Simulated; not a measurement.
Consider this model of amorphous carbon (C₁₂₀).

```
CELL_PARAMETERS angstrom
     11.05546    -0.03081    -0.15978
     -0.03083    10.47626    -0.05159
     -0.15983    -0.05160    10.46573
ATOMIC_POSITIONS crystal
  C  0.57710 0.21424 0.21073
  C  0.86496 0.05877 0.58207
  C  0.24424 0.71618 0.80364
  C  0.70972 0.14990 0.81921
  C  0.37968 0.80992 0.34978
  C  0.50708 0.74961 0.98737
  C  0.96859 0.51464 0.51112
  C  0.36837 0.08918 0.74277
  C  0.68668 0.15387 0.17209
  C  0.47330 0.22312 0.11817
  C  0.36214 0.18349 0.53156
  C  0.37239 0.70932 0.73235
  C  0.99363 0.40706 0.58120
  C  0.77222 0.87773 0.46422
  C  0.23742 0.08143 0.94607
  C  0.27517 0.79630 0.92318
  C  0.15040 0.36240 0.29277
  C  0.98025 0.11194 0.33787
  C  0.02858 0.53301 0.19615
  C  0.68460 0.30017 0.63111
  C  0.84186 0.00778 0.12146
  C  0.02682 0.81389 0.55328
  C  0.66587 0.21377 0.92730
  C  0.24149 0.22152 0.98277
  C  0.97197 0.78268 0.43287
  C  0.62626 0.34517 0.51566
  C  0.35308 0.68840 0.56064
  C  0.08824 0.36718 0.83702
  C  0.90469 0.31300 0.61510
  C  0.68976 0.58640 0.38149
  C  0.96694 0.85976 0.66513
  C  0.31254 0.23347 0.41372
  C  0.41165 0.55793 0.56637
  C  0.11018 0.25611 0.48675
  C  0.96217 0.67056 0.97734
  C  0.10378 0.37206 0.06437
  C  0.92526 0.18350 0.57051
  C  0.06299 0.55724 0.42039
  C  0.01185 0.66564 0.21234
  C  0.87703 0.95206 0.68192
  C  0.13597 0.73885 0.73507
  C  0.48760 0.63565 0.79159
  C  0.59372 0.66691 0.33257
  C  0.69985 0.14272 0.03780
  C  0.13616 0.31386 0.95106
  C  0.22056 0.69212 0.51076
  C  0.39060 0.42281 0.74214
  C  0.77475 0.04099 0.00311
  C  0.42314 0.75152 0.46001
  C  0.05059 0.69650 0.35407
  C  0.19815 0.28062 0.39372
  C  0.50159 0.90924 0.70406
  C  0.71031 0.71493 0.03927
  C  0.15072 0.09790 0.14928
  C  0.01384 0.78698 0.77242
  C  0.76625 0.03346 0.86576
  C  0.18437 0.01500 0.04392
  C  0.24830 0.83784 0.17009
  C  0.16367 0.87707 0.06558
  C  0.52756 0.56421 0.52033
  C  0.52024 0.23672 0.32634
  C  0.99161 0.53964 0.95955
  C  0.79737 0.64162 0.41714
  C  0.78569 0.07065 0.22407
  C  0.23582 0.21296 0.13153
  C  0.70464 0.73662 0.90801
  C  0.93177 0.75347 0.86700
  C  0.80903 0.92920 0.79249
  C  0.81085 0.80231 0.85236
  C  0.25087 0.81816 0.30806
  C  0.49245 0.49896 0.79800
  C  0.85218 0.55865 0.51136
  C  0.64656 0.49016 0.49701
  C  0.38527 0.77351 0.00930
  C  0.66162 0.18341 0.69059
  C  0.67143 0.86607 0.54084
  C  0.01238 0.17798 0.46224
  C  0.21394 0.45868 0.57243
  C  0.36236 0.21185 0.18416
  C  0.32563 0.89924 0.84035
  C  0.11569 0.35611 0.59095
  C  0.31276 0.17488 0.65457
  C  0.04290 0.07527 0.21554
  C  0.35579 0.28669 0.93739
  C  0.59678 0.73210 0.09253
  C  0.48109 0.04054 0.71182
  C  0.03040 0.47787 0.07365
  C  0.01257 0.47419 0.84307
  C  0.49160 0.17463 0.53832
  C  0.30501 0.02856 0.84528
  C  0.82665 0.00958 0.46365
  C  0.52204 0.67353 0.43874
  C  0.36519 0.81431 0.13390
  C  0.02976 0.86748 0.09268
  C  0.57139 0.71880 0.86932
  C  0.98690 0.73358 0.09838
  C  0.55807 0.73528 0.22265
  C  0.85715 0.06822 0.34339
  C  0.33686 0.32664 0.81436
  C  0.46992 0.27888 0.99939
  C  0.96958 0.97281 0.14044
  C  0.79229 0.37381 0.63742
  C  0.13516 0.31147 0.72328
  C  0.16721 0.32481 0.16935
  C  0.39271 0.22673 0.31066
  C  0.44731 0.79997 0.23856
  C  0.13337 0.75051 0.59924
  C  0.84160 0.77561 0.41789
  C  0.24556 0.26026 0.73314
  C  0.55681 0.25524 0.45379
  C  0.59393 0.87016 0.62313
  C  0.55341 0.12787 0.64444
  C  0.40485 0.84257 0.75450
  C  0.57348 0.42464 0.86280
  C  0.76677 0.49277 0.57878
  C  0.17480 0.55965 0.50142
  C  0.07636 0.47149 0.30572
  C  0.57771 0.31559 0.92787
  C  0.17864 0.74693 0.38060
  C  0.33676 0.46538 0.62787
```

Computed with PBE, scalar-relativistic without spin-orbit coupling (plane waves to 420 eV, PAW). Neutral PBE cell, which sets geometry, pressure and energy: sampling: a 2×2×2 Γ-centred mesh; Fermi-Dirac width 0.01 eV; collinear spin, started from moments on atoms. In the spin-polarised cell the level spacing at the Fermi energy can part levels of unlike spin.

Preparation: random packing, a CHGNet melt and quench, and a DFT relaxation. The hot cell started wider than the set density and was brought back towards it in steps. It is the lowest in DFT energy of 4 quenches. It is a model cell: composition and starting density were chosen by hand, and all elements were melted together. No dispersion term was used. A short ab initio anneal came between quench and relaxation. Its density started from a set value of 1.975 g/cm³ and ended there. The quench (nominally 390 K/ps over its main leg) was far faster than any real one, so the model tends to hold more defects than a real film. Values belong to this one cell and scatter from quench to quench. The volume was held where the preparation left it and the shape relaxed.

### Question
Give the pressure, the energy against reference phases and the spacing of the highest filled and lowest empty levels.

### Answer

```yaml
Pressure on a 2×2×2 Γ-centred mesh: 3.56 GPa
Largest force and stress component on that mesh (the relaxation ran on one k-point at (1/4, 1/4, 1/4)): 0.23 eV/Å and 3.6 GPa
Energy relative to graphite (lowest mix at this level among the phases computed, not always the ambient ones): 0.649 eV/atom
Level spacing at the Fermi energy on a 2×2×2 Γ-centred mesh (PBE): within the smearing (under twice its width)
net_moment: 0.16 μB (unpaired spins of both signs, a broken-symmetry state)
```

### Question
At PBE and the zone centre, how localised are the states just below and above the Fermi level (participation number: the atoms over which a state spreads)?

### Answer
The highest filled state is spread over 31.1 atoms' worth, largest on C53, with weights by element (charge in smoothed Voronoi cells) C 1.00. The lowest empty state is spread over 53.9 atoms' worth, largest on C53, with weights by element (charge in smoothed Voronoi cells) C 1.00.

On the 2×2×2 mesh, the levels at the Fermi energy are partly filled. A closed spacing in one fast-quenched cell at PBE doesn't show the material to be a metal.

Bonds are counted up to C-C 1.76 Å.

A PBE run started with 1 μB on atoms that lack a bond or may hold spare charge kept moments and lay lower, so the cell was relaxed again with them.
